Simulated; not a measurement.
Surface energy of the (11-20) surface of hcp Lu in its 1x1 cell, outermost plane spacing 1.75 Å in the ideal cut, worked from total energies, which count from the potentials' own zero.

Level of theory: PBE (plane waves to 420 eV, PAW).

Set-up: 14 atoms, 10.5 Å thick at the start; mesh 7x6x1; 0.1 eV smearing; dipole correction on; all atoms relaxed; held to the start's symmetry, so lower structures may exist; no spin, no spin-orbit, no U.

```csv
quantity,value
"slab, Lu14",-206249.2807 eV
"bulk cell, Lu2, on the slab's in-plane mesh",-29464.8527 eV
area of one face,33.187 Å²
```

Task: What surface energy follows, as the mean over the slab's two faces?

Result: the slab holds N = 7 bulk cells, so E(slab) − N·E(bulk) = 4.688 eV. Divided by 2A = 66.37 Å² this is 70.6 meV/Å², and with 1 eV/Å² = 16.02 J/m², γ = 1.13 J/m².
